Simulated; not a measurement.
## BeSe, response to strain

The reference is BeSe in the zinc blende structure (space group F-43m, No. 216; a = 5.1289 Å). Axes: x, y, z lie along the cube axes.

Strains are applied to the cell, with the lattice along x and y held at its reference length, and any free atomic positions relax.

Method: PBEsol, PAW, cutoff 420 eV, spin-orbit coupling left out.

Notes on the quantities. energy relative to the base: free energy F; pressure: mean of the normal stresses, compression positive.

```tsv
change	energy relative to the base	electron mass	pressure	gap character
base	0 meV/atom	0.84 mₑ along k, 0.26 mₑ across (at X)	0.00 GPa	–
uniaxial strain ε_zz = −3.00 %	+6.3 meV/atom	0.79 mₑ along k, 0.27 mₑ across (at X)	2.55 GPa	indirect, Γ → M
uniaxial strain ε_zz = −2.00 %	+2.8 meV/atom	0.80 mₑ along k, 0.26 mₑ across (at X)	1.66 GPa	indirect, Γ → M
uniaxial strain ε_zz = −1.00 %	+0.7 meV/atom	0.82 mₑ along k, 0.26 mₑ across (at X)	0.81 GPa	indirect, Γ → M
uniaxial strain ε_zz = +0.50 %	+0.2 meV/atom	0.84 mₑ along k, 0.26 mₑ across (at X)	-0.40 GPa	indirect, Γ → X
uniaxial strain ε_zz = +1.00 %	+0.7 meV/atom	0.84 mₑ along k, 0.26 mₑ across (at X)	(withheld)	indirect, Γ → X
uniaxial strain ε_zz = +1.50 %	+1.5 meV/atom	0.84 mₑ along k, 0.27 mₑ across (at X)	-1.16 GPa	indirect, Γ → X
uniaxial strain ε_zz = +2.00 %	+2.7 meV/atom	0.84 mₑ along k, 0.27 mₑ across (at X)	-1.52 GPa	indirect, Γ → X
uniaxial strain ε_zz = +2.50 %	+4.2 meV/atom	0.85 mₑ along k, 0.27 mₑ across (at X)	-1.88 GPa	indirect, Γ → X
uniaxial strain ε_zz = +3.00 %	+6.1 meV/atom	0.85 mₑ along k, 0.27 mₑ across (at X)	-2.23 GPa	indirect, Γ → X
```

Question: Fill in the withheld entries from the trend.

Answer: 
- uniaxial strain ε_zz = +1.00 %, pressure: -0.78 GPa

Effective masses come from finite differences of ±0.01 Å⁻¹. Along k means along the line from Γ to the band edge. Whether these cells are dynamically stable was not tested. In the gap column, k-point labels follow each cell's own Brillouin zone: M of the compressed cells is the cubic X point along z, and X of the stretched cells stands for the cubic X points along x and y. The mass column keeps the cubic label X throughout.
